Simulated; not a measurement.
The reference is SnSe$_{2}$ in the CdI2 type structure (space group P-3m1, No. 164; a = 3.7936 Å, c = 5.7438 Å; layered, stacked along the Cartesian z axis).

Perturbation: the layers are restacked (two layers a cell, second shifted by a/√3 one way, start P-3m1; a/√3 is a third of the long diagonal of a hexagonal layer's cell, and shifts in brackets are in units of the in-plane vectors) and relaxed.

Levels (PAW): PBEsol-D3(BJ) (420 eV, no SOC); HSE06 (420 eV, no SOC).

The geometry is relaxed with PBEsol-D3(BJ).

```
Property                 Result
----------------------  -------
PBEsol-D3(BJ) band gap  0.21 eV
```

Question: What does HSE06 give at this geometry for the band gap?

Answer: The band gap goes up by 0.62 eV, from 0.21 eV to 0.83 eV.

Single points use the geometry relaxed with PBEsol-D3(BJ). HSE06 gaps are upper bounds (no full band path). Stability against distortions was not tested. All final runs are without spin polarisation. The zero or small gap of SnSe2 can change with the level of theory.
